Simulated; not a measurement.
```
CELL_PARAMETERS angstrom
      3.95532     0.00000     0.00000
      0.00000     3.95532     0.00000
      0.00000     0.00000    35.17205
ATOMIC_POSITIONS crystal
  Mg 0.00000 0.00000 0.00173
  S  0.50000 0.00000 0.04333
  Mg 0.50000 0.50000 0.08489
  S  0.00000 0.50000 0.12632
  Mg 0.00000 0.00000 0.16783
  S  0.50000 0.00000 0.20927
  Mg 0.50000 0.50000 0.25078
  S  0.00000 0.50000 0.29222
  Mg 0.00000 0.00000 0.33373
  S  0.50000 0.00000 0.37517
  Mg 0.50000 0.50000 0.41664
  S  0.00000 0.50000 0.45799
  Zn 0.00000 0.00000 0.49564
  Se 0.50000 0.00000 0.53746
  Zn 0.50000 0.50000 0.57923
  Se 0.00000 0.50000 0.62105
  Zn 0.00000 0.00000 0.66291
  Se 0.50000 0.00000 0.70472
  Zn 0.50000 0.50000 0.74658
  Se 0.00000 0.50000 0.78839
  Zn 0.00000 0.00000 0.83026
  Se 0.50000 0.00000 0.87205
  Zn 0.50000 0.50000 0.91392
  Se 0.00000 0.50000 0.95570
```

Values marked by level come from PBE (plane waves to 420 eV, PAW); r2SCAN (plane waves to 500 eV, PAW); HSE06 (plane waves to 420 eV, PAW); HSE06 with spin-orbit coupling (plane waves to 420 eV, PAW). Geometries and values that name no level are of the first. Values not marked SOC have no spin–orbit coupling; PBE gaps are too small against experiment. Its k-point mesh 6×6×1, Fermi–Dirac width 0.01 eV. HSE06 ran on meshes of its own (4×4×1, 5×5×4); its edges and gaps are taken over the mesh and over extra points off it, mostly where PBE has its edges.

### Question
This cell holds two materials in layers. Name them, and give its gap and band alignment.

### Answer
A (001) superlattice of 6 double layers of MgS and 6 of ZnSe (both in the zinc blende type), in-plane lattice that of Ge strained by -3 %; the cell holds Mg6S6Zn6Se6; its two interfaces are unlike, and offsets are their mean (MgS held in this type, which need not be the stable form). Offsets are the edge of ZnSe less that of MgS.
strain of bulk MgS held on this lattice, in plane and along the normal: -1.83 %, then +2.40 %
strain of bulk ZnSe held on this lattice, in plane and along the normal: -2.43 %, then +2.70 %
PBE gap of the superlattice over the mesh and listed points off it: 1.53 eV
HSE06 gap of the superlattice over the mesh and listed points off it: 2.60 eV
r2SCAN gap of the superlattice over the mesh and listed points off it: 2.08 eV
HSE06+SOC gap of the superlattice over the mesh and listed points off it: 2.47 eV
valence offset, ZnSe less MgS (PBE): +1.41 eV
valence offset, ZnSe less MgS (HSE06 edges on the PBE line-up): +1.50 eV
